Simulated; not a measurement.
Base system: ZnSe in the zinc blende structure (space group F-43m, No. 216; a = 5.634 Å).

Levels (PAW): PBEsol (420 eV, no spin-orbit coupling); HSE06+SOC (420 eV, with spin-orbit coupling).

The geometry is relaxed with PBEsol.

| Property | Value |
|---|---|
| PBEsol lowest conduction level above the VBM at special points | Γ 1.24 eV; L 2.48 eV; X 2.80 eV |
| PBEsol valence-band top at Γ | 0.00, 0.00, 0.00 eV |

Problem. How does going to HSE06+SOC change the lowest conduction level above the VBM at special points and valence-band top at Γ?

Solution. The lowest conduction level above the VBM at special points becomes Γ 2.35 eV; L 3.54 eV; X 3.66 eV (PBEsol: Γ 1.24 eV; L 2.48 eV; X 2.80 eV); the valence-band top at Γ (three highest Kramers pairs, from the VBM) goes from 0.00, 0.00, 0.00 eV to 0.00, 0.00, -0.43 eV. The threefold valence maximum splits by Δso ≈ 0.43 eV.

Single points use the geometry relaxed with PBEsol. Differences between runs with and without spin-orbit coupling are approximate. The levels and masses belong to the bands next to the band gap. No phonon test of stability was made.
